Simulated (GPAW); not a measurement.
GPAW 25.7.0, DFT, PBE, plane waves, PAW datasets of gpaw-data 1.0.1: diamond, atoms displaced, 2 atoms. Basis and mesh were picked for this test and aren't claimed converged.

```json
{
  "cell": "2.52, 2.52, 2.52 Å; 60, 60, 60°",
  "distance_to_the_nearest_atom": "1.48 to 1.48 Å",
  "task": "scf",
  "mode.name": "pw",
  "mode.ecut": "500 eV",
  "xc": "PBE",
  "k mesh": "10×10×10",
  "kpts.gamma": "true",
  "occupations.name": "fermi-dirac",
  "occupations.width": "0.001 eV",
  "convergence.density (electrons an electron)": "1e-05",
  "maxiter": "150",
  "parallel.kpt": "4",
  "parallel.band": "1",
  "parallel.domain": "1",
  "parallel.sl_auto": "false",
  "parallel.augment_grids": "true",
  "eigensolver.name": "dav (default)",
  "eigensolver.niter": "2 (default)",
  "mixer.backend": "pulay (default)",
  "mixer.method": "separate (default)",
  "mixer.beta": "0.05 (default)",
  "mixer.nmaxold": "5 (default)",
  "mixer.weight": "50 (default)",
  "convergence.eigenstates (eV² an electron)": "4e-08 (default)",
  "convergence.energy (eV an electron)": "0.0005 (default)",
  "k-points after symmetry (base settings)": "504",
  "bands (base settings)": "8",
  "electrons (base settings)": "8",
  "plane waves (base settings)": "302",
  "coarse grid (base settings)": "14*14*14",
  "symmetry operations (base settings)": "1"
}
```

Hardware: AMD EPYC (Zen 5), 96 cores on 1 socket, no SMT, 12 L3 cache groups; 94 cores' worth of CPU time may be used.

Wall times, medians of two to five repeats, each run alone on the node (launch to exit). Processes are pinned to neighbouring cores unless said otherwise. Build: conda-forge: Open MPI, OpenMP, OpenBLAS, FFTW, ScaLAPACK, ELPA. Other compilers and libraries give other times. Scratch files lie in a memory file system.

All on 4 ranks. The candidates, on 4 cores each, agree within 1.0 meV/atom in energy, 10 meV/Å in forces (largest component):
A. nbands = 130%, basis = not set
B. nbands = 8 (default), basis = dzp
C. nbands = 160%, basis = not set
D. nbands = 8 (default), basis = not set

Which would you take for the shortest time to solution?

A (nbands = 130%, basis = not set), 4.4 s. At the other end D takes 1.4× as long.

```
candidate  wall time            repeats  SCF iterations
---------  ---------  -----------------  --------------
A              4.4 s  3 runs within 1 %              14
C              4.8 s  3 runs within 1 %              15
B              5.0 s  3 runs within 1 %              14
D              6.1 s  2 runs within 1 %              22
```

From the slowest to the fastest: The largest move is in the band solver (Davidson, Orthonormalize): 3.4 s to 1.8 s. Most of it follows the count of iterations, 22 against 14. What the program resolved moves too: bands from 8 to 6.
